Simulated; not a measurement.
We consider GaAsO₄ (P3₁21, No. 152), described by PBE (plane waves, PAW).

Numerical settings: plane-wave cutoff 520 eV, scalar-relativistic PAW data made under PBE.

Cell (relaxed at this level):

Space group P3₁21 (No. 152); a = b = 5.114 Å, c = 11.633 Å, α = β = 90.00°, γ = 120.00°

```tsv
atom	site	symmetry	x	y	z
Ga	3a	.2.	0.5441	0.5441	0.0000
As	3b	.2.	0.5449	0.5449	0.5000
O	6c	1	0.0867	0.6892	0.2827
O	6c	1	0.2905	0.4008	0.1271
```

Predict the bulk modulus B0 and pressure derivative B′ of the bulk modulus.


- bulk modulus B0: 33.5 GPa
- pressure derivative B′ of the bulk modulus: 3.0

Note: the relaxation could not lower the start's symmetry, so the cell can be a saddle point above a distorted one; the volume lies 7 % above that of the published cell; the bulk modulus comes from volumes at which shape and atoms were relaxed.

The computed numbers hold no vibrational or temperature effects.
